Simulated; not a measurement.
```xyz
20
Lattice="4.0085 4.0089 0.0001 -4.1345 4.1347 -0.0352 0.0361 -0.0355 8.1095" Properties=species:S:1:pos:R:3 pbc="T T T"
La     0.1660    -0.2795    -0.0974
La    -0.1325     0.2283     4.1526
La     0.2075     3.8968    -0.1149
La    -0.2999     4.1958     4.1354
In     2.0211     1.9790     2.0277
Ga     2.0390     1.9611     6.0824
In    -2.0503     2.0419     2.0100
Ga    -2.0323     2.0239     6.0649
O      1.4919     1.7331    -0.1316
O      2.5502     2.2249     4.1870
O     -1.8049     2.5711    -0.1489
O     -2.2958     1.5128     4.1689
O     -2.5603     4.0759     2.4650
O     -2.3953     4.0859     5.6599
O      2.4678     4.0168     1.5551
O      2.3387     3.9712     6.4699
O     -0.0124     2.4888     2.4824
O     -0.0218     2.3238     5.6777
O     -0.0799     5.6044     1.5374
O     -0.0345     5.7332     6.4519
```

Method: PBE (plane waves to 420 eV, PAW). No spin–orbit coupling; PBE gaps are too small against experiment. Its k-point mesh 4×4×3, Fermi–Dirac width 0.01 eV.

Give the composition and order of this alloy cell, and its volume, bond lengths and gap.

A 20-atom cell of La(Ga,In)O3 started in the perovskite structure, site fractions Ga 0.500, In 0.500, short-range order +0.33 among the nearest mixed sites of the first mixed sublattice (0 is random, a negative value favours unlike neighbours), space group P2_1/c at the end, an ordered arrangement that its symmetry holds.
```
Property                                                                                                                                                                                                                              Value
---------------------------------------------------------  --------------------------------------------------------------------------------------------------------------------------------------------------------------------------------
volume per atom                                                                                                                                                                                                                    13.44 Å³
La–O bonds (within 1.22 times the sum of covalent radii)                                                                                                                                       2.615 Å on average, from 2.393 to 2.963 (32)
Ga–La bonds (within 1.22 times the sum of covalent radii)                                                                                                                                      3.475 Å on average, from 3.239 to 3.776 (16)
In–La bonds (within 1.22 times the sum of covalent radii)                                                                                                                                      3.587 Å on average, from 3.400 to 3.840 (16)
In–O bonds (within 1.22 times the sum of covalent radii)                                                                                                                                       2.174 Å on average, from 2.139 to 2.237 (12)
check of the structure type                                not passed: over a tenth of the atoms count other neighbours than the ideal type within 1.2 times their shortest bond (scaled by covalent radii), so no mixing enthalpy is given
PBE gap over the mesh and listed points off it                                                                                                                                                                                      2.91 eV
```
